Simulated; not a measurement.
Subject: the formation energy of NbAgN2 (R-3m) from the elements. Reaction: Ag (fcc) + Nb (bcc) + N2 (gas) → NbAgN2 (R-3m). Negative: the products are lower in energy. The value is per atom of the solid.

NbAgN2 (R-3m), 4 atoms in the cell; this is a structure built by hand that this text hasn't matched to a measured one; spin state with PBE: run without spin, k-point mesh 12×12×12 on the run's own vectors.
```
CELL_PARAMETERS angstrom
     -1.57760     2.73248     0.00000
     -3.15519     0.00000     0.00000
     -1.57760     0.91083     6.31580
ATOMIC_POSITIONS crystal
  Ag 0.00000 0.00000 0.00000
  N  0.11075 0.11075 0.66775
  N  0.88925 0.88925 0.33225
  Nb 0.50000 0.50000 0.50000
```

Ag (fcc, Fm-3m), 1 atom in the cell, k-point mesh 26×26×26 on the run's own vectors. Conventional cell: a = 4.1479 Å, b = 4.1479 Å, c = 4.1479 Å, α = 90.00°, β = 90.00°, γ = 90.00°.

Nb (bcc, Im-3m), 1 atom in the cell; spin state with PBE: run without spin, k-point mesh 26×26×26 on the run's own vectors. Conventional cell: a = b = c = 3.312 Å, α = β = γ = 90.00°.

An isolated N2 molecule (singlet) in a box of 11 × 11 × 13 Å.

Computed with an electronic-structure code (plane waves, PAW), the program's default PAW set, cutoff 420 eV. The structures are at rest with PBE; other levels are single points on them. HSE06 runs on coarser k-point meshes, mended by the PBE difference between the two meshes. Some cells are metallic or hold partly filled levels, where a hybrid on a coarse mesh is less sure. Neutral cells; Fermi-Dirac smearing of at most 0.10 eV in the solids, energies taken to zero width. The lattices are those relaxed with PBE, so at other levels the solids can be strained, which adds to the spread. A dispersion term (D3(BJ), or D4 for r2SCAN) was computed beside these levels and is taken off wherever the name lacks it. Nuclei at rest; no vibrational terms. The d electrons get no Hubbard U.

What value does PBE give?

-0.32 eV/atom, for Ag (fcc) + Nb (bcc) + N2 (gas) → NbAgN2 (R-3m).

List the value at the remaining levels and say how far they part.


| Method | value (eV/atom) | less PBE |
|---|---|---|
| HSE06 | -0.37 | -0.05 |

The levels span 0.05 eV/atom, from HSE06 (-0.37) to PBE (-0.32).

The program is a quantum-chemistry and plane-wave code.
